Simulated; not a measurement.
A structure of (SiC)4/(GaN)4 wurtzite (10-10) superlattice on GaN +2.0% (SiC held in this type, which need not be the stable form) off equilibrium:

```xyz
32
Lattice="3.2825 0.0000 0.0000 0.0000 5.3486 0.0000 0.0000 0.0000 21.2510" Properties=species:S:1:pos:R:3 pbc="T T T"
Si     0.0000     0.0000     0.0000
C      0.0000     2.0111     0.0000
Si     1.6413     2.6743     0.8549
C      1.6413     4.6854     0.8549
Si     1.6413     0.0000     2.5648
C      1.6413     2.0111     2.5648
Si     0.0000     2.6743     3.4197
C      0.0000     4.6854     3.4197
Si     0.0000     0.0000     5.1296
C      0.0000     2.0111     5.1296
Si     1.6413     2.6743     5.9845
C      1.6413     4.6854     5.9845
Si     1.6413     0.0000     7.6944
C      1.6413     2.0111     7.6944
Si     0.0000     2.6743     8.5494
C      0.0000     4.6854     8.5494
Ga     0.0000     0.0000    10.3203
N      0.0000     2.0111    10.3203
Ga     1.6413     2.6743    11.2363
N      1.6413     4.6854    11.2363
Ga     1.6413     0.0000    13.0682
N      1.6413     2.0111    13.0682
Ga     0.0000     2.6743    13.9842
N      0.0000     4.6854    13.9842
Ga     0.0000     0.0000    15.8162
N      0.0000     2.0111    15.8162
Ga     1.6413     2.6743    16.7321
N      1.6413     4.6854    16.7321
Ga     1.6413     0.0000    18.5641
N      1.6413     2.0111    18.5641
Ga     0.0000     2.6743    19.4801
N      0.0000     4.6854    19.4801
```

Calculation: PBE (plane waves to 420 eV, PAW). No spin–orbit coupling. Its k-point mesh 7×5×1, Fermi–Dirac width 0.01 eV.

### Question
What forces act on the atoms (eV/Å, in the order given), and what is the pressure?

### Answer
| atom | Fx | Fy | Fz |
|---|---|---|---|
| Si1 | 0.000 | 0.361 | -0.847 |
| C2 | 0.000 | -1.015 | 1.934 |
| Si3 | 0.000 | -0.153 | -1.119 |
| C4 | 0.000 | -0.528 | -1.599 |
| Si5 | 0.000 | 0.477 | 0.841 |
| C6 | 0.000 | -0.238 | 1.083 |
| Si7 | 0.000 | 0.222 | -0.819 |
| C8 | 0.000 | -0.299 | -1.059 |
| Si9 | 0.000 | 0.222 | 0.819 |
| C10 | 0.000 | -0.299 | 1.059 |
| Si11 | 0.000 | 0.477 | -0.841 |
| C12 | 0.000 | -0.238 | -1.083 |
| Si13 | 0.000 | -0.153 | 1.119 |
| C14 | 0.000 | -0.528 | 1.599 |
| Si15 | 0.000 | 0.361 | 0.847 |
| C16 | 0.000 | -1.015 | -1.934 |
| Ga17 | 0.000 | -0.032 | 1.309 |
| N18 | 0.000 | 0.789 | -1.167 |
| Ga19 | 0.000 | 0.479 | 0.064 |
| N20 | 0.000 | 0.039 | 0.368 |
| Ga21 | 0.000 | -0.064 | 0.132 |
| N22 | 0.000 | -0.095 | 0.081 |
| Ga23 | 0.000 | 0.139 | -0.159 |
| N24 | 0.000 | -0.082 | -0.145 |
| Ga25 | 0.000 | 0.139 | 0.159 |
| N26 | 0.000 | -0.082 | 0.145 |
| Ga27 | 0.000 | -0.064 | -0.132 |
| N28 | 0.000 | -0.095 | -0.081 |
| Ga29 | 0.000 | 0.479 | -0.064 |
| N30 | 0.000 | 0.039 | -0.368 |
| Ga31 | 0.000 | -0.032 | -1.309 |
| N32 | 0.000 | 0.789 | 1.167 |

Pressure: -7.57 GPa.
